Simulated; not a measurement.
Starting structure for SiH3 on the 1x1 (100) surface of rock-salt TiC (cut with top plane C + Ti), one in a 2x2 cell, started at the site 'top C'.

Host crystal: rock-salt TiC, a metal or without a clear band gap (PBE).

```
CELL_PARAMETERS angstrom
      6.12783     0.00000     0.00000
      0.00000     6.12783     0.00000
      0.00000     0.00000    25.50000
ATOMIC_POSITIONS crystal
  C  0.00000 0.00000 0.37102
  C  0.00000 0.50000 0.37102
  C  0.50000 0.00000 0.37102
  C  0.50000 0.50000 0.37102
  Ti 0.25000 0.25000 0.37574
  Ti 0.25000 0.75000 0.37574
  Ti 0.75000 0.25000 0.37574
  Ti 0.75000 0.75000 0.37574
  C  0.25000 0.25000 0.45751
  C  0.25000 0.75000 0.45751
  C  0.75000 0.25000 0.45751
  C  0.75000 0.75000 0.45751
  Ti 0.00000 0.00000 0.45820
  Ti 0.00000 0.50000 0.45820
  Ti 0.50000 0.00000 0.45820
  Ti 0.50000 0.50000 0.45820
  C  0.00000 0.00000 0.54249
  C  0.00000 0.50000 0.54249
  C  0.50000 0.00000 0.54249
  C  0.50000 0.50000 0.54249
  Ti 0.25000 0.25000 0.54180
  Ti 0.25000 0.75000 0.54180
  Ti 0.75000 0.25000 0.54180
  Ti 0.75000 0.75000 0.54180
  C  0.25000 0.25000 0.62898
  C  0.25000 0.75000 0.62898
  C  0.75000 0.25000 0.62898
  C  0.75000 0.75000 0.62898
  Ti 0.00000 0.00000 0.62426
  Ti 0.00000 0.50000 0.62426
  Ti 0.50000 0.00000 0.62426
  Ti 0.50000 0.50000 0.62426
  Si 0.25000 0.25000 0.70349
  H  0.47847 0.25000 0.72310
  H  0.13577 0.44786 0.72310
  H  0.13577 0.05214 0.72310
```

All values below come from PBE (plane waves to 420 eV, PAW).

Set-up: 36 atoms, 6.6 Å thick at the start under the adsorbate (thin: gaps and levels are the slab's own); mesh 5x5x1; 0.1 eV smearing; dipole correction on; 16 atoms held, the rest relaxed; symmetry of the start imposed; spin-polarised, no spin-orbit, no U, no dispersion correction. Held atoms (counted from 1): 1, 2, 3, 4, 5, 6, 7, 8, 9, 10, 11, 12, 13, 14, 15, 16.

Problem. Which atoms move most when this structure relaxes, how far, and what energy is gained?

Solution. the energy falls by 0.46 eV. The run ends with a moment of 0.0 μB a cell. At the end it is bonded to C + 2 Ti. In PBE it is, or lies within 0.03 eV of, the lowest of the starts that converged. Moves over a fifth of the largest (Å, atoms counted from 1):

```csv
atom,Δx,Δy,Δz
H34,-0.84,0.00,0.50
H35,-0.70,0.01,-0.31
H36,-0.70,-0.01,-0.31
Si33,-0.51,0.00,-0.05
```

Path of the relaxation:

```tsv
step	E − E_final (eV)	largest force component (eV/Å)
1	0.455	1.049
2	0.232	0.652
4	0.066	0.283
5	0.019	0.170
6	0.013	0.100
7	0.004	0.086
9	0.000	0.034
10	0.000	0.003
```
